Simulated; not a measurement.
Strongest site found for several adsorbates on rock-salt TiC (100) (C + Ti on top).

Host crystal: rock-salt TiC, a metal or without a clear band gap (PBE).

The numbers are results of PBE (plane waves to 420 eV, PAW), not measurements.

Counted are starts at which the adsorbate stayed whole and on top. Thin slabs; no dispersion, zero-point or thermal terms; negative values mean binding.

```tsv
adsorbate, area an adsorbate	reference	bonded to	E_ads (eV)	shortest bond to the host (Å)
Br, 9 Å²	½ Br2(g)	Ti	-0.27	2.72
Y, 38 Å²	an atom of hcp Y	2 C + 6 Ti	0.92	2.37
H, 38 Å²	½ H2(g)	C	-0.47	1.12
CO, 38 Å²	CO(g)	C	-1.36	1.32
H, 84 Å²	½ H2(g)	C	-0.50	1.12
Al, 19 Å²	an atom of fcc Al	C + 4 Ti	0.20	1.98
Br, 38 Å²	½ Br2(g)	2 Ti	-0.58	2.78
W, 38 Å²	an atom of bcc W	2 C + 2 Ti	[?]	1.95
I, 38 Å²	½ I2(g)	C + 4 Ti	[?]	2.21
```

Q: Some entries are withheld; supply them.

A: 
- W, 38 Å², E_ads (eV): 3.45
- I, 38 Å², E_ads (eV): -0.40
